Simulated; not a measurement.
Candidates (primitive cells; geometry: cell and atoms relaxed with PBEsol):
A. Na₂S (Fm-3m), a = b = c = 4.597 Å, α = β = γ = 60.00°
B. Be2C (Fm-3m), a = 3.048 Å, b = 3.048 Å, c = 3.048 Å, α = 60.00°, β = 60.00°, γ = 60.00°
C. Li2S (Fm-3m), a = 3.999 Å, b = 3.999 Å, c = 3.999 Å, α = 60.00°, β = 60.00°, γ = 60.00°
D. Rb2S (Fm-3m), a = 5.4259 Å, b = 5.4259 Å, c = 5.4259 Å, α = 60.00°, β = 60.00°, γ = 60.00°
E. Li2O (Fm-3m), a = b = c = 3.238 Å, α = β = γ = 60.00°

### Question
Order them by hole conductivity mass (highest first) at the level PBEsol, rigid bands run with an electronic-structure code.

### Answer
D (4.1 mₑ), A (2.8 mₑ), E (2.1 mₑ), C (1.12 mₑ), B (0.43 mₑ)

Masses are for dilute carriers at 300 K, harmonic means over directions unless an axis is named. Spin-orbit coupling is left out.

Formula and space group known from diffraction (Crystallography Open Database), not checked to be the room-temperature form: Be2C (Fm-3m), Li2S (Fm-3m), Na2S (Fm-3m), Rb2S (Fm-3m).
